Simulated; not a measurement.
Consider TiC in the rock salt structure (space group Fm-3m, No. 225; a = 4.261 Å; relaxed with 0.1 eV smearing). Axes: x, y, z lie along the cube axes.

Calculations: LDA, no spin-orbit coupling.

Base values:

| Item | Value |
|---|---|
| Shortest interatomic distance | 2.130 Å |

Perturbation: uniaxial strain ε_zz = +3.00 %, all other strain components held at zero, atoms relaxed at fixed cell.

### Question
What happens to the energy relative to the base?

### Answer
The energy goes up by 14 meV/atom.

### Question
How does this affect the stress?

### Answer
The stress (xx, yy, zz, yz, xz, xy; compression positive) amounts to (-3.6, -3.6, -15.0, 0.0, 0.0, 0.0) GPa.

### Question
Estimate the effect on the shortest interatomic distance.

### Answer
The shortest interatomic distance is still 2.130 Å.

Stability against distortions was not tested. All final runs are without spin polarisation.
